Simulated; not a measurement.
Functionals compared on the (0001) surface of quartz-type GeO2 (a metastable polymorph) in its 1x1 cell (cut with top plane O, bottom plane O), outermost plane spacing 0.53 Å in the ideal cut (in the relaxation 4 Ge–O bonds formed; 2 Ge–O bonds broke), in the program (plane waves, PAW). The structure was relaxed with PBE; the other rows are single points on it, each with its references at the same level. Cutoff 420 eV (500 eV for r2SCAN). HSE06 used the coarser mesh 4x4x1.

Set-up: 18 atoms, Ge6O12, 10.7 Å thick at the start; mesh 6x6x1; 0.025 eV smearing; dipole correction on; all atoms relaxed; held to the start's symmetry, so lower structures may exist; no spin, no spin-orbit, no U. These notes are the PBE run's.

A dash marks a value that is undefined for that row or was read on another mesh.

```
functional  surface energy (J/m²)  gap of the slab on its k-mesh (eV)  highest filled level below the top vacuum level (eV)           rough cost of the single point
----------  ---------------------  ----------------------------------  ----------------------------------------------------  ---------------------------------------
PBE                          0.40                                3.45                                                  8.30                                        –
LDA                          0.40                                3.29                                                  8.62  about 100 core-seconds (a rough figure)
PBEsol                       0.35                                3.39                                                  8.33  about 110 core-seconds (a rough figure)
RPBE                         0.37                                3.57                                                  8.18          around 120 core-seconds (rough)
r2SCAN                       0.47                                4.09                                                  8.76    about 4 core-minutes (a rough figure)
HSE06                        0.43                                   –                                                     –             very roughly 40 core-minutes
```

The program is a first-principles code.
